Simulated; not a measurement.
The structure below was relaxed with PBE (PAW, no spin-orbit coupling), at pressure −2 GPa.

```yaml
crystal:
  lattice:
    - [0.00000, 3.04043, 3.04043]
    - [3.04043, 0.00000, 3.04043]
    - [3.04043, 3.04043, 0.00000]
  atoms:
    - { symbol: Hg, position: [0.00000, 0.00000, 0.00000] }
    - { symbol: S, position: [0.25000, 0.25000, 0.25000] }
```

Question: Find the space group and the Wyckoff positions.

Answer: Space group F-43m (No. 216); a = b = c = 6.0809 Å, α = β = γ = 90.00°

```json
[
 {"atom": "Hg", "site": "4a", "symmetry": "-43m", "x": "0.0000", "y": "0.0000", "z": "0.0000"},
 {"atom": "S", "site": "4c", "symmetry": "-43m", "x": "0.2500", "y": "0.2500", "z": "0.2500"}
]
```

Question: Describe the coordination.

Answer: The crystal has 8 atoms in its conventional cell. Lattice parameters: a = b = c = 6.081 Å, α = β = γ = 90.00°. Hg is coordinated by 4 S at 2.633 Å (tetrahedral). S is coordinated by 4 Hg at 2.633 Å (tetrahedral). (Neighbours: up to the widest gap in distance over summed covalent radii, below 1.35, at either atom; cation-cation and far metal-metal contacts left out.)

The k-mesh is 10 × 10 × 10, Γ-centred, and this run finds no band gap. With Hg present, leaving out spin-orbit coupling can change the band edges. Load acts through the strain it causes; cell and atoms are relaxed under it. No phonon test of stability was made. The final runs are not spin-polarised. The cell was made from HgS in the zinc blende structure (space group F-43m, No. 216) by this change: pressure −2 GPa.
